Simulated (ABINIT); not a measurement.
ABINIT run on Hf (Im-3m, 1 atom in the cell): relaxation of cell and atoms.

Computed with PBE-D3(BJ), norm-conserving pseudopotentials (PseudoDojo nc-sr-05 PBE standard) (plane waves; ABINIT).

Input:

```
# Hf, PseudoDojo nc-sr-05 PBE standard
pp_dirpath "./"
pseudos "Hf.upf"
acell 3*1.0 Angstrom
rprim
        -1.7674900000    1.7674900000    1.7674900000
         1.7674900000   -1.7674900000    1.7674900000
         1.7674900000    1.7674900000   -1.7674900000
natom 1
ntypat 1
znucl 72
typat 1
xcart    0.0000000000    0.0000000000    0.0000000000
ecut 29 Ha
vdw_xc 7
vdw_tol 1.0e-10
occopt 6
tsmear 0.136 eV
nband 11
kptopt 1
ngkpt 9 9 9
nshiftk 1
shiftk 0.5 0.5 0.5
nstep 50
tolvrs 1.0e-11
ionmov 2
ntime 40
tolmxf 1.0e-04
optcell 2
dilatmx 1.08
ecutsm 0.5
prtwf 0
prtden 0
enunit 2
```

Output, abridged:

```
--- !BeginCycle
solver: {iscf: 7, nstep: 50, nline: 4, wfoptalg: 0, }
tolerances: {tolvrs: 1.00E-11, }
...

     iter   Etot(hartree)      deltaE(h)  residm     vres2
 ETOT  1  -56.407539592280    -5.641E+01 2.025E-01 1.420E+01
 ETOT  2  -56.423951595567    -1.641E-02 2.231E-02 8.223E-01
 ETOT  3  -56.424096183187    -1.446E-04 1.423E-03 3.124E-03
 ETOT  4  -56.424096637307    -4.541E-07 9.146E-04 1.446E-05
 ETOT  5  -56.424096638715    -1.408E-09 4.465E-05 1.285E-07
 ETOT  6  -56.424096638731    -1.560E-11 1.161E-04 6.333E-10
 ETOT  7  -56.424096638731     7.816E-14 6.096E-06 3.716E-12
 At SCF step    7       vres2   =  3.72E-12 < tolvrs=  1.00E-11 =>converged.

 Cartesian components of stress tensor (hartree/bohr^3)
  sigma(1 1)=  8.43911999E-05  sigma(3 2)=  0.00000000E+00
  sigma(2 2)=  8.43911999E-05  sigma(3 1)=  0.00000000E+00
  sigma(3 3)=  8.43911999E-05  sigma(2 1)=  0.00000000E+00

---OUTPUT-----------------------------------------------------------------------

 Cartesian coordinates (xcart) [bohr]
  0.00000000000000E+00  0.00000000000000E+00  0.00000000000000E+00
 Reduced coordinates (xred)
  0.00000000000000E+00  0.00000000000000E+00  0.00000000000000E+00
 Cartesian forces (fcart) [Ha/bohr]; max,rms= 0.00000E+00 0.00000E+00 (free atoms)
 -0.00000000000000E+00 -0.00000000000000E+00 -0.00000000000000E+00
 Gradient of E wrt nuclear positions in reduced coordinates (gred)
   [... lines left out ...]
 At Broyd/MD step   4, gradients are converged :
 Fermi (or HOMO) energy (hartree) =   0.39244   Average Vxc (hartree)=  -0.43739
 Fermi (or HOMO) energy (eV) =  10.67889   Average Vxc (eV)= -11.90187
   [... lines left out ...]
total_energy        : -5.64242453646302E+01
total_energy_eV     : -1.53538179962778E+03
band_energy         : -6.65675124507389E+00
...

-Cartesian components of stress tensor (GPa)         [Pressure= -5.0992E-04 GPa]
- sigma(1 1)=  5.09924115E-04  sigma(3 2)=  0.00000000E+00
- sigma(2 2)=  5.09924115E-04  sigma(3 1)=  0.00000000E+00
- sigma(3 3)=  5.09924115E-04  sigma(2 1)=  0.00000000E+00

 Calculation completed.
```

The run converged. 

Summary of the result:
- Free energy E − TS: -1535.38 eV
- Fermi level (on the code's own zero): 10.68 eV
- Pressure: 0.00 GPa
- Dispersion energy: -0.468 eV
- Final cell: a = b = c = 3.037 Å, α = β = γ = 109.47°
- Final volume per atom: 21.57 Å³
- Relaxation steps: 4

The starting cell comes from a database of computed structures (which also holds hypothetical and non-ambient phases and stackings), without a prior relaxation at this level. The relaxation keeps the symmetry of its start, so its end need not be a minimum.

Cost on one core of a shared machine: roughly 50 s.
